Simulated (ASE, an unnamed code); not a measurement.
One thermal frame of Li3OCl (antiperovskite; a metastable compound), cell Li24Cl8O8, started from the crystal [in the CHGNet run: it stayed crystalline; mean temperature 681 K (target 700 K); density 1.86 g/cm³, volume +8 % from the start crystal's], 700 K, computed in the unnamed code (plane waves, PAW) at several levels on the same positions and k-sampling (Γ only); no spin polarisation or spin-orbit coupling.

Warnings of the HSE06 run: stress exchange threshold loose, stress scf threshold loose. 

The frame comes from MD with CHGNet (ASE). The base level is PBE (cutoff 420 eV), whose static pressure on this k-sampling is -1.8 GPa. On the run's last frame a denser k-mesh moved the forces by 0.027 eV/Å rms, the static pressure by -0.54 GPa and the free energy by -19 meV/atom, which is about how far such values are converged. That check is the base level's; hybrids converge more slowly with the size of the cell. Differences between levels on one k-sampling err less than the absolute values. Cutoffs of the other levels: 500 eV for r2SCAN, the files' default (420 eV for most) otherwise. Volume per atom 12.91 Å³.

| level | static pressure less the base's (GPa) | rms force change from the base (eV/Å) | gap at the supercell's Γ (eV) | cost |
|---|---|---|---|---|
| PBE | 0 | 0 | (not given) | (base) |
| r2SCAN | -1.3 | 0.02 | 4.40 | about 30 core-seconds (a rough figure) |
| HSE06 | -1.5 | 0.03 | 5.22 | around 50 core-seconds (rough) |

The unnamed code is an electronic-structure program.
